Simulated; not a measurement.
A bare Cu wire along [110], 7 atoms a period, relaxed period 2.465 Å, atoms relaxed at each strain.

```json
[
 {"strain": "-0.015", "energy (meV a period)": "+14.8", "axial force (nN)": "-1.31"},
 {"strain": "+0.015", "energy (meV a period)": "+13.6", "axial force (nN)": "+1.16"}
]
```

All values below come from PBE (plane waves to 420 eV, PAW). Mesh 1×1×24. No spin polarisation. Isolated but for its images some 11 Å away. An idealised model, cut from the bulk lattice. It keeps the symmetry and period of its start, so it need not be a minimum against all distortions. Buckling under compression is shut out by symmetry and the short period. Energies are free energies at a Fermi–Dirac width of 0.05 eV, from the unstrained cell.

Largest distance between nuclei across the axis 5.0 Å.

Work out the axial stiffness dF/dε in two ways, and what it means for a modulus.

From the forces: (+1.16 − (-1.31))/0.030 = 82.3 nN. From the energies: (E₊ + E₋)/(ε² c) = 0.0284 eV/(0.015² × 2.465 Å) = 51.21 eV/Å = 82.0 nN. The two agree to within 1 %. A modulus needs an area, which is a convention at this size: a disc as wide as the nuclei (5.0 Å) gives 419 GPa, one 2.5 Å wider 186 GPa.
